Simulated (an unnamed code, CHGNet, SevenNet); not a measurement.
# TiRh (P4/mmm, No. 123): lattice parameter c by level of theory

No measured value is used here.

| level (code) | value (Å) |
|---|---|
| CHGNet 0.3.0 | 3.375 |
| CHGNet-r²SCAN | 3.330 |
| SevenNet-l3i5 | 3.441 |
| PBE (unnamed code) | ? |
| PBEsol (unnamed code) | ? |
| r²SCAN (unnamed code) | 3.396 |

Problem. Complete the blanks.

Solution. 
- PBE (unnamed code), value (Å): 3.419
- PBEsol (unnamed code), value (Å): 3.384

The crystal itself was run without spin with PBE, PBEsol, r²SCAN; a magnetic state was not tried in these runs. Cutoffs differ between the levels. The unnamed code's density-functional and Hartree–Fock values are scalar-relativistic unless marked +SOC, with PAW data made under PBE.

Machine-learned potentials (CHGNet 0.3.0, CHGNet-r²SCAN, SevenNet-l3i5) are trained on DFT data: a solid inside that data is no test of them.
